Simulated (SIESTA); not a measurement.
SIESTA run on LaC2 (I4/mmm, 3 atoms in the cell): self-consistent single point.

Method: GGA PBEsol, numerical atomic orbitals DZP, PseudoDojo PBEsol standard norm-conserving potentials (rewritten from UPF to PSML) (SIESTA).

The change in words: lattice scaled by 0.98. Reference geometry:
```
CELL_PARAMETERS angstrom
     -1.97717     1.97717     3.28824
      1.97717    -1.97717     3.28824
      1.97717     1.97717    -3.28824
ATOMIC_POSITIONS crystal
  La 0.00000 0.00000 0.00000
  C  0.40186 0.40186 0.00000
  C  0.59814 0.59814 0.00000
```

Reference input (self-consistent single point, DFT, GGA PBEsol, numerical atomic orbitals DZP, PseudoDojo PBEsol standard norm-conserving potentials (rewritten from UPF to PSML)): XC.functional = GGA; XC.authors = PBEsol; potentials = PseudoDojo PBEsol standard; PAO.BasisSize = DZP; PAO.EnergyShift = 0.01 Ry; MeshCutoff = 350 Ry; kgrid.MonkhorstPack = 14 14 14; OccupationFunction = FD; ElectronicTemperature = 100 meV; MaxSCFIterations = 150; SCF.Mixer.Method = Pulay; SCF.Mixer.Weight = 0.25. This run's input differs from it in these lines:

```diff
@@ -12,5 +12,5 @@
 %block LatticeVectors
-    -1.977175000    1.977175000    3.288245000
-     1.977175000   -1.977175000    3.288245000
-     1.977175000    1.977175000   -3.288245000
+    -1.937632000    1.937632000    3.222480000
+     1.937632000   -1.937632000    3.222480000
+     1.937632000    1.937632000   -3.222480000
 %endblock LatticeVectors
@@ -19,4 +19,4 @@
      0.000000000    0.000000000    0.000000000  1
-    -0.000000000    0.000000000    2.642828271  2
-     0.000000000   -0.000000000    3.933661729  2
+    -0.000000000    0.000000000    2.589971626  2
+    -0.000000000    0.000000000    3.854988374  2
 %endblock AtomicCoordinatesAndAtomicSpecies
```

Output, abridged:

```
        iscf     Eharris(eV)        E_KS(eV)     FreeEng(eV)     dDmax    Ef(eV) dHmax(eV)
   scf:    1    -1270.320109    -1278.510069    -1278.536105  1.794337 -5.728345  6.563829
   scf:    2    -1282.122150    -1280.610256    -1280.636440  0.101014 -5.443502  2.482537
   scf:    3    -1281.072410    -1280.957116    -1280.983091  0.068167 -5.344461  0.202688
   scf:    4    -1280.957358    -1280.959643    -1280.985861  0.015144 -5.380252  0.245117
   scf:    5    -1280.956672    -1280.960900    -1280.987254  0.011344 -5.370733  0.151800
   scf:    6    -1280.963378    -1280.962585    -1280.988874  0.004778 -5.375122  0.008351
   scf:    7    -1280.962589    -1280.962587    -1280.988876  0.000148 -5.374944  0.008188
   scf:    8    -1280.962602    -1280.962596    -1280.988880  0.000282 -5.375116  0.001222
   scf:    9    -1280.962597    -1280.962597    -1280.988880  0.000041 -5.375159  0.000083
   scf:   10    -1280.962596    -1280.962597    -1280.988880  0.000004 -5.375153  0.000010
SCF Convergence by DM+H criterion
max |DM_out - DM_in|         :     0.0000041220
max |H_out - H_in|      (eV) :     0.0000102702
SCF cycle converged after 10 iterations

Using DM_out to compute the final energy and forces

siesta: E_KS(eV) =            -1280.9626

siesta: E_KS - E_eggbox =     -1280.9626

siesta: Atomic forces (eV/Ang):
     1   -0.000000    0.000000   -0.000000
     2   -0.000142   -0.000142   -3.715464
     3    0.000142    0.000142    3.715464
   Tot    0.000000   -0.000000    0.000000
   Max    3.715464
   Res    1.751486    sqrt( Sum f_i^2 / 3N )
   Max    3.715464    constrained

Stress tensor Voigt[x,y,z,yz,xz,xy] (kbar):      -21.55      -21.55     -252.41        0.01        0.01        0.05
(Free)E + p*V (eV/cell)    -1278.0136
Target enthalpy (eV/cell)    -1280.9889

   [... lines left out ...]
siesta: FreeEng =     -1280.988880
   [... lines left out ...]
siesta:    -0.013449    0.000028    0.000007
siesta:     0.000028   -0.013449    0.000007
siesta:     0.000007    0.000007   -0.157543

siesta: Cell volume =         48.394145 Ang**3

siesta: Pressure (static):
siesta:                Solid            Molecule  Units
siesta:           0.00066961          0.00031701  Ry/Bohr**3
siesta:           0.06148047          0.02910656  eV/Ang**3
siesta:          98.50257971         46.63385187  kBar
```

The run converged in 10 iterations. Against the reference run the free energy rises by 32.5 meV/atom, the pressure goes from 0.94 to 9.85 GPa and the largest force goes from 2.026 to 3.715 eV/Å.

The starting cell comes from a database of computed structures (which also holds hypothetical and non-ambient phases and stackings), without a prior relaxation at this level. Its lattice was rescaled by a random factor within 2.5 % of one. For this run, on top of that: lattice scaled by 0.98. Values carry the incompleteness of an atom-centred basis. With a pressure of about 10 GPa the cell is away from its equilibrium volume at this level. Forces in this geometry exceed 1 eV/Å.

Cost on one core of a shared machine: roughly 70 s.
